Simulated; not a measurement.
Chalcopyrite LiInTe2 was calculated with revPBE (PAW).

The input as run:

Input:
```yaml
crystal:
  lattice:
    - [-3.3514029771, 3.3514029771, 6.5555147244]
    - [3.3514029771, -3.3514029771, 6.5555147244]
    - [3.3514029771, 3.3514029771, -6.5555147244]
  atoms:
    - { symbol: Li, position: [0.0, 0.0, 0.0] }
    - { symbol: Li, position: [0.75, 0.25, 0.5] }
    - { symbol: In, position: [0.5, 0.5, 0.0] }
    - { symbol: In, position: [0.25, 0.75, 0.5] }
    - { symbol: Te, position: [0.875, 0.8790138575, 0.5040138575] }
    - { symbol: Te, position: [0.1209861425, 0.625, -0.0040138575] }
    - { symbol: Te, position: [0.375, 0.3709861425, 0.4959861425] }
    - { symbol: Te, position: [0.6290138575, 0.125, 1.0040138575] }
basis:
  ecutwfc: 520
  ecutrho_ratio: 4
  xc_grid: 2
kpoints:
  mp_grid: { grid: [8, 8, 8] }
hamiltonian:
  xc: revpbe
  dispersion: none
  pseudopotentials: { kind: paw }
scf:
  occupations: { method: fermi_dirac, width: 0.01 }
output:
  forces: true
  stress: true
  eigenvalues: true
relax:
  f_tol: 0.004
  escape_saddle: false
  max_steps: 80
  cell: { stress_tol: 0.02, fix: [volume] }
```

The run printed, among other lines:

```
Relaxation: its limit of steps is 80 (relax.max_steps)
Crystal: 8 atoms, lattice volume = 294.524 Å³
Basis set: ecut = 520 eV, 7873 PW (Γ), exchange–correlation on 128×128×128 points (8 copies of the dense FFT grid, shifted against one another)
Bands: 58, of which v1, the nominal top of the filled ones, is band 48 counted from 1 (47 counted from 0)
Symmetry: 8 space group operations
Space group: I-42d (ITA 122), of the structure as read, at distance tolerance 6.7e-5 Å
k-points: 59 of 512 (time reversal used)
Functional: x = revpbe(κ = 1.245, μ = 0.2195149727645171), c = pbe(β = 0.06672455060314922)
SCF iter   1: F=—  HF=-39568.548078 eV  |F-HF|=—  |Δ(HF+E_count)|=         —  Δρ=1.59e-3  dr2=6.19e-3
SCF iter   2: F=—  HF=-39568.544053 eV  |F-HF|=—  |Δ(HF+E_count)|=   4.03e-3  Δρ=5.93e-4  dr2=1.07e-3
  ...
SCF 1 converged in 7 iterations: F = -39568.545307 eV  dr2 = 2.07e-8
Crystal: 8 atoms, lattice volume = 294.524 Å³
Initial density: handed on by an earlier stage of this run
SCF 2 converged in 5 iterations: F = -39568.542511 eV  dr2 = 5.22e-7
  ...
Crystal: 8 atoms, lattice volume = 294.524 Å³
Basis set: ecut = 520 eV, 7897 PW (Γ), exchange–correlation on 128×128×128 points (8 copies of the dense FFT grid, shifted against one another)
SCF 4 converged in 5 iterations: F = -39568.554333 eV  dr2 = 7.81e-10
Crystal: 8 atoms, lattice volume = 294.524 Å³
SCF 5 converged in 5 iterations: F = -39568.554376 eV  dr2 = 4.23e-10
Crystal: 8 atoms, lattice volume = 294.524 Å³
SCF iter   4: F=—  HF=-39568.554376 eV  |F-HF|=—  |Δ(HF+E_count)|=   1.37e-6  Δρ=6.60e-8  dr2=1.32e-11
SCF iter   5: F=-39568.554376 eV  HF=-39568.554376 eV  |F-HF|=9.46e-11  |Δ(HF+E_count)|=  4.44e-10  Δρ=3.28e-8  dr2=3.85e-12
SCF 6 converged in 5 iterations: F = -39568.554376 eV  dr2 = 3.85e-12
SCF converged after 5 iterations
Free energy (F): -39568.554376 eV
Internal energy: -39568.554376 eV  (E = F + TS)
E sigma→0 (E₀):  -39568.554376 eV
Fermi energy:    4.672359 eV
--- Forces (eV/Å), atoms counted from 1 ---
  atom   1  Li     0.00000000     0.00000000    -0.00000000
  atom   2  Li     0.00000000    -0.00000000    -0.00000000
  atom   3  In    -0.00000000    -0.00000000    -0.00000000
  atom   4  In    -0.00000000     0.00000000     0.00000000
  atom   5  Te    -0.00004653    -0.00000000    -0.00000000
  atom   6  Te    -0.00000000     0.00004653     0.00000000
  atom   7  Te     0.00004653    -0.00000000    -0.00000000
  atom   8  Te     0.00000000    -0.00004653     0.00000000
--- Stress (GPa, compression-positive) ---
       -0.746770      -0.000000       0.000000
        0.000000      -0.746770      -0.000000
        0.000000      -0.000000      -0.753823
  P = ⅓ Tr σ = -0.7491 GPa (-7.491 kbar)
```

The cell is one volume of an energy–volume scan, off the minimum.

The PAW data were made under PBE.

Note: the cell is over a tenth larger than the published one: the level's own overestimate first of all, though another phase or state, or a fault of the published cell, is possible.
